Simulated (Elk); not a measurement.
How far to go with the basis cutoff: TiAl (P4mm, 2 atoms in the cell)

```
TiAl
1.0
    2.84415     0.00000     0.00000
    0.00000     2.84415     0.00000
    0.00000     0.00000     4.09035
Ti Al
1 1
Direct
  0.00000   0.00000   0.01222
  0.50000   0.50000   0.50000
```

Computed with PBE, all-electron FP-LAPW, Elk's shipped species files, default APW+lo basis run with Elk.

Base settings: xctype = 20; swidth = 0.00367493 Ha; ngridk = 4 4 3; maxscl = 100.

The second cell is the first with its lattice scaled by 0.98.

The mesh stays at the base's, so the ladder's end is converged at best in this setting alone.

Only quantities that move along the ladder and can be compared are tabulated.

The starting cell has typed, rounded lattice constants, without a prior relaxation at this level. Its lattice was rescaled by up to half a per cent. One atom was moved a little off its site on purpose. Spin polarisation is off. Values depend on the basis (sphere radii, cutoffs, local orbitals), which need not be converged. Without a gap this mesh is coarse (it stands for a supercell whose shortest vector is 11 Å).

```tsv
rgkmax	free energy less the last step's (meV/atom)	energy of the compressed cell less the first (meV/atom)
4.14	1827.69	-28.43
4.43	1372.38	-43.57
4.7	1015.94	8.29
4.95	780.60	-1.71
5.19	573.57	6.27
5.42	432.81	15.70
5.86	217.12	20.95
6.26	123.86	9.04
6.64	65.94	16.66
7.34	22.57	14.15
7.67	12.56	15.61
8.13	5.40	16.04
8.57	2.01	16.27
9.26	0.00	16.53
```

Coarsest rgkmax that holds the free energy within 5 meV/atom of the last step, with all finer ones: 8.57; the step before is off by 5.4 meV/atom.

Coarsest rgkmax that holds the energy of the compressed cell less the first within 2 meV/atom of the last step, with all finer ones: 7.67; the step before is off by 2.4 meV/atom.
